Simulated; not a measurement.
How far PBE and r2SCAN part for KTaO3, tensor shear ε_yz = +2.79 %

Consider KTaO$_{3}$ in the cubic perovskite structure (space group Pm-3m, No. 221; a = 4.0232 Å). Axes: x, y, z lie along the cube axes.

(Cell as relaxed with PBE.)

Levels (PAW, earlier PAW set): PBE (420 eV, spin-orbit coupling left out); r2SCAN (500 eV, spin-orbit coupling left out).

Each level relaxes its own structure.

```tsv
base	PBE	r2SCAN
volume per atom	13.02 Å³	12.70 Å³
lattice parameter a	4.023 Å	3.989 Å
band gap	2.17 eV	2.64 eV
```

Perturbation: a pure shear with ε_yz = ε_zy = 0.0279, at fixed cell. The symmetry of the sheared cell (Cmmm) holds every atom on its site, so polar off-centring was not tried.

```json
[
 {"quantity": "stress (xx, yy, zz, yz, xz, xy; compression positive)", "PBE": "(0.09, 0.14, 0.14, -5.54, 0.00, 0.00) GPa", "r2SCAN": "(0.10, 0.16, 0.16, -6.06, 0.00, 0.00) GPa"},
 {"quantity": "band gap", "PBE": "2.04 eV", "r2SCAN": "2.50 eV"},
 {"quantity": "smallest direct gap", "PBE": "2.56 eV", "r2SCAN": "3.04 eV"},
 {"quantity": "shift of the gap caused by the change", "PBE": "-0.13 eV", "r2SCAN": "-0.14 eV"}
]
```

PBE's band gap lies 0.46 eV below r2SCAN's; PBE's smallest direct gap lies 0.48 eV below r2SCAN's. Neither level is exact; r2SCAN is the comparison here, not a measurement.

With Ta present, leaving out spin-orbit coupling can change the band edges. The cells carry an imposed strain or load. No phonon test of stability was made.
